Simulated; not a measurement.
## SiH2 on the (111) surface of silicon (2x2 Si adatom at T4; a constructed slab, bottom: 4 H on 4 bottom sites), one in a cell of 52 Å², started at the site 'top Si'

These are PBE (plane waves to 420 eV, PAW) values and carry that method's errors.

Model: 40-atom slab, 12.9 Å thick at the start with caps and adatoms under the adsorbate (thin: gaps and levels are the slab's own), 3x3x1 mesh, Fermi-Dirac 0.01 eV, dipole correction, 20 atoms held, the rest relaxed; start symmetry kept, larger cells not searched; no spin (no spin-polarised run to compare, though such a face may carry moments), no spin-orbit, no U, no dispersion correction. Its gap by band count is narrow, 0.05 eV on this mesh, and the smearing reaches across it. At the end it is bonded to Si. In PBE this state lies 1.81 eV over the lowest of the starts that converged ('over Si at depth 1.3 Å', where the adsorbate broke or entered a bond of the host).

```json
{
  "energy of the end state, in which the adsorbate rearranged the host, against SiH4(g) − H2(g)": "1.16 eV",
  "change of the step from the bottom to the top vacuum level, against the clean slab": "0.36 eV",
  "energy released by relaxation": "0.31 eV",
  "height of the binding atom over the mean of the host atoms within 0.3 Å of the top one": "2.213 Å",
  "largest move of a host atom": "0.94 Å",
  "caution": "the host itself rearranges in this cell, so the energy holds part of a reconstruction",
  "note": "in the relaxation the adsorbate left its starting site by 0.8 Å",
  "cost": "very roughly 9 core-minutes"
}
```

A negative adsorption energy means that the adsorbate is more stable on the surface than in its reference.
